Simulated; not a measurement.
# How the smallest direct gap on the k points sampled of fluorite SrF2 moves with the method

No measured value is used here.

```tsv
level (code)	value (eV)	cell (Å³/atom)
LDA+SOC	6.64	16.26
PBEsol+SOC	6.86	16.26
PBE-D3(BJ)	7.00	16.40
r²SCAN+rVV10	…	15.96
r²SCANh	…	16.10
Hartree–Fock	18.47	16.26
G0W0@PBE	10.76	16.26
```

Problem. Complete the blanks.

Solution. 
- r²SCAN+rVV10, value (eV): 7.63
- r²SCANh, value (eV): 8.74

At these levels the smallest gap is indirect and lower: LDA+SOC 6.57, PBEsol+SOC 6.79, PBE-D3(BJ) 6.90, r²SCAN+rVV10 7.53, r²SCANh 8.64, Hartree–Fock 18.40, G0W0@PBE 10.65 eV. Computed values are for a static lattice. Levels without +SOC have no spin–orbit coupling; where heavier elements are present it shifts gaps, mostly down, and can invert bands.  Values are at the measured cell; PBE-D3(BJ) at the level's own relaxed cell; r²SCAN+rVV10 at the level's own equilibrium cell; r²SCANh at the level's own equilibrium cell. Cutoffs and k meshes differ between the levels. The program's density-functional and Hartree–Fock values are scalar-relativistic unless marked +SOC, with PAW data made under PBE.
